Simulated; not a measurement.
The parent structure is Bi$_{2}$Te$_{3}$ in the Bi2Te3 type structure (space group R-3m, No. 166; a = 4.387 Å, c = 30.286 Å (hexagonal axes)). Axes: x lies along a and z along c of the hexagonal cell.

The values are results of PBE-D3(BJ), PAW, 420 eV (without spin-orbit coupling), not measurements.

Before the change:

The band gap is 0.26 eV and the valence-band top at Γ comes out as 0.00, -0.90, -0.90 eV.

It is then changed as follows: tensor shear ε_xy = −0.85 % (engineering shear γ = -0.0170), atoms relaxed at fixed cell.

Task: What does the calculation give for the band gap after the change?

Result: The band gap drops by 0.02 eV, from 0.26 eV to 0.24 eV.

Task: What happens to the energy relative to the base?

Result: The energy grows by 0.9 meV/atom.

Task: What happens to the valence-band top at Γ?

Result: The valence-band top at Γ (three highest levels, from the VBM) changes from 0.00, -0.90, -0.90 eV to 0.00, -0.86, -0.95 eV.

Spin-orbit coupling, missing from the scalar runs, can matter with Bi and Te. The cells carry an imposed strain or load. Whether these cells are dynamically stable was not tested. The zero or small gap of Bi2Te3 can change with the level of theory.
